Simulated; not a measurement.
Consider a 34-atom cell of (Ge,Sn) started in the type-II clathrate frame structure, site fractions Ge 0.882, Sn 0.118, short-range order +0.01 among the nearest mixed sites of the first mixed sublattice (0 is random, a negative value favours unlike neighbours), space group Cm at the end. Its relaxed structure:

```
CELL_PARAMETERS angstrom
      0.00155     7.78367     7.77782
      7.75564     0.02958     7.74978
      7.78522     7.78522     0.00000
ATOMIC_POSITIONS crystal
  Ge 0.00027 0.00308 0.99832
  Ge 0.24820 0.26298 0.24441
  Ge 0.97653 0.34800 0.33774
  Ge 0.91328 0.90017 0.26897
  Sn 0.35442 0.97312 0.33623
  Ge 0.91328 0.90017 0.91759
  Ge 0.34170 0.34194 0.34217
  Ge 0.90866 0.28044 0.90545
  Ge 0.34170 0.34194 0.97419
  Ge 0.27262 0.90985 0.90877
  Ge 0.89108 0.49600 0.49438
  Ge 0.13178 0.74514 0.35120
  Ge 0.50445 0.88167 0.10757
  Sn 0.75125 0.13398 0.75744
  Ge 0.12067 0.49085 0.49434
  Ge 0.75391 0.37398 0.75464
  Ge 0.48262 0.11961 0.89374
  Ge 0.36059 0.75317 0.12574
  Ge 0.50445 0.88167 0.50630
  Ge 0.35114 0.13294 0.75796
  Ge 0.12067 0.49085 0.89414
  Ge 0.75684 0.75187 0.13083
  Ge 0.48262 0.11961 0.50402
  Ge 0.75684 0.75187 0.36047
  Ge 0.89108 0.49600 0.11854
  Ge 0.12785 0.36474 0.75370
  Ge 0.49380 0.49527 0.89194
  Ge 0.75391 0.37398 0.11747
  Ge 0.89339 0.13082 0.48790
  Ge 0.13178 0.74514 0.77188
  Ge 0.49380 0.49527 0.11898
  Ge 0.36059 0.75317 0.76050
  Sn 0.11299 0.87674 0.50514
  Sn 0.75125 0.13398 0.35733
```

Computed with r2SCAN (plane waves to 500 eV, PAW). Spin–orbit coupling is left out. Its k-point mesh 3×3×3, Fermi–Dirac width 0.01 eV.

Work out the volume per atom and the bond lengths from the relaxed cell and positions above.

The volume per atom is 27.57 Å³ and the Ge–Ge bonds (within 1.22 times the sum of covalent radii) is 2.472 Å on average, from 2.430 to 2.528 (53). The Ge–Sn bonds (within 1.22 times the sum of covalent radii) is 2.608 Å on average, from 2.581 to 2.631 (14). The Sn–Sn bonds (within 1.22 times the sum of covalent radii) is 2.744 Å on average, from 2.744 to 2.744 (1).
